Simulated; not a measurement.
Band offset of MgTe/CdSe (001) on CdSe by the potential line-up, from a (001) superlattice of 6 double layers of MgTe and 6 of CdSe (both in the zinc blende type), in-plane lattice that of CdSe; the first cation plane of CdSe is replaced by that of MgTe, so both interfaces are alike; the cell holds Mg7Te6Se6Cd5 (MgTe and CdSe held in this type, which need not be the stable form). Offsets are the edge of CdSe less that of MgTe.

Methods: PBE (plane waves to 420 eV, PAW); HSE06 (plane waves to 420 eV, PAW). Geometries and values that name no level are of the first. Scalar-relativistic, without spin–orbit coupling; with elements this heavy it can move edges by tenths of an eV. Its k-point mesh 6×6×1, Fermi–Dirac width 0.01 eV. HSE06 ran on meshes of its own (5×5×3); its edges and gaps are taken over the mesh and over extra points off it, mostly where PBE has its edges.

```tsv
quantity (eV)	MgTe	CdSe
valence edge over the bulk's mean potential (HSE06)	-0.613	-0.226
conduction edge over the same (HSE06)	2.550	1.184
```

In the superlattice the mean electrostatic potential energy in CdSe lies -0.587 eV against that in MgTe (PBE).

Task: Work out the offsets and the type of alignment.

Result: Valence: -0.226 − (-0.613) + (-0.587) = -0.200 eV. Conduction: 1.184 − (2.550) + (-0.587) = -1.953 eV. The junction is type II (staggered).
